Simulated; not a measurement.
Start from PbI₂ in the CdI2 type structure (space group P-3m1, No. 164; layered).

```
PbI2
1.0
    4.43893     0.00000     0.00000
   -2.21947     3.84423     0.00000
    0.00000     0.00000     6.74134
Pb I
1 2
Direct
  0.00000   0.00000   0.00000
  0.33333   0.66667   0.28024
  0.66667   0.33333   0.71976
```

Levels (PAW): PBEsol-D3(BJ) (420 eV, spin-orbit coupling left out); HSE06+SOC (420 eV, noncollinear with spin-orbit coupling).

The geometry is relaxed with PBEsol-D3(BJ).

| Quantity | Value |
|---|---|
| PBEsol-D3(BJ) lowest conduction level above the VBM at special points | A 1.92 eV; Γ 2.28 eV; M 2.43 eV |

Q: How does going to HSE06+SOC change the lowest conduction level above the VBM at special points?

A: The lowest conduction level above the VBM at special points becomes A 1.79 eV; Γ 2.07 eV; M 2.63 eV (PBEsol-D3(BJ): A 1.92 eV; Γ 2.28 eV; M 2.43 eV).

Single points use the geometry relaxed with PBEsol-D3(BJ). HSE06 gaps are upper bounds (no full band path). The spin-orbit shifts are approximate. The levels and masses belong to the bands next to the band gap. No phonon test of stability was made.
